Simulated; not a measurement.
Base system: Ca in the fcc (Cu type) structure (space group Fm-3m, No. 225; a = 5.455 Å).

The other end (x = 1) is Ba in the fcc (Cu type) structure (space group Fm-3m, No. 225; a model cell, its experimental status unchecked): 58.30 Å³/atom, gap zero; this end may not be an ambient phase.

Method: PBEsol (PAW, spin-orbit coupling left out), earlier PAW set.

For the base:

The shortest interatomic distance is 7.289 bohr and the band gap is zero.

Now apply this change: a fraction x = 0.5 of the Ca sites is given to Ba, ordered in a cell of 2 atoms (starting symmetry P4/mmm) and fully relaxed.

Starting cell:

```xyz
2
Lattice="0.0000 -2.9131 -2.9131 0.0000 -2.9131 2.9131 -5.8261 0.0000 0.0000" Properties=species:S:1:pos:R:3 pbc="T T T"
Ca     0.0000     0.0000     0.0000
Ba    -2.9131    -2.9131     0.0000
```

Task: Predict the new mixing energy.

Result: The mixing energy comes out as +0.02 eV/atom (to 0.01 eV only: unlike meshes or grids) (against an end that may be hypothetical).

Task: How does this affect the shortest interatomic distance?

Result: The shortest interatomic distance rises by 0.282 bohr, from 7.289 bohr to 7.571 bohr.

Task: What does the calculation give for the deviation of the volume from the linear after the change?

Result: The deviation of the volume from the linear (Vegard-type) interpolation is +0.1 %.

Task: What does the calculation give for the band gap after the change?

Result: The band gap remains zero.

Each cell is one ordered arrangement of few atoms, which overstates ordering effects compared with a random alloy. Stability against distortions was not tested. Under x(Ba) = 0.5, 2 atoms, P4/mmm the cell changed shape so far that it is another structure: nearly the CsCl type, an ordered bcc lattice. The mixing energy and the change in distance therefore compare a bcc-like alloy with fcc metals. Fcc is not the structure that Ba has at room temperature and ambient pressure.
